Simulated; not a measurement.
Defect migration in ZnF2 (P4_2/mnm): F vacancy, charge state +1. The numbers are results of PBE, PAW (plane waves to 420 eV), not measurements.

Cell of 72 host sites held at the relaxed PBE lattice; the Γ point alone; Fermi-Dirac width 0.01 eV, spin-restricted; finite-size errors left in. No zero-point or tunnelling terms. The charge state is imposed; whether it is stable for some Fermi level was not computed. Forms of the defect that were not tried may lie lower.

Barriers: single points on a 2×2×2 k-point mesh shifted by half a step at the bands' geometries.

The step: one F atom jumps into the vacancy from a nearby F site. Atoms about the jump, Cartesian Å from the middle of the jump, before and after:

| atom | x0 | y0 | z0 | x1 | y1 | z1 |
|---|---|---|---|---|---|---|
| F1 | 0.00 | 0.00 | 1.55 | 0.00 | 0.00 | -1.55 |
| Zn2 | -1.05 | -1.04 | 0.14 | -1.05 | -1.04 | -0.14 |
| Zn3 | 1.64 | 1.65 | -1.59 | 1.47 | 1.47 | -1.58 |
| Zn4 | 1.47 | 1.47 | 1.58 | 1.64 | 1.64 | 1.59 |
| F5 | 2.34 | 0.51 | -0.07 | 2.35 | 0.51 | 0.07 |
| F6 | 0.51 | 2.34 | -0.07 | 0.51 | 2.34 | 0.07 |
| F7 | -2.30 | 0.53 | -0.02 | -2.30 | 0.53 | 0.03 |
| F8 | 0.53 | -2.30 | -0.02 | 0.53 | -2.30 | 0.03 |

Task: Give the saddle-point geometry and the barrier.

Result: 
```
atom      x      y      z
----  -----  -----  -----
F1     0.30   0.30  -0.01
Zn2   -1.06  -1.05  -0.01
Zn3    1.54   1.54  -1.50
Zn4    1.54   1.54   1.49
F5     2.73   0.76  -0.01
F6     0.75   2.73  -0.01
F7    -2.45   0.48  -0.01
F8     0.48  -2.44   0.00
```
It lies 0.91 eV above the start and 0.91 eV above the end. The program found a first-order saddle point.
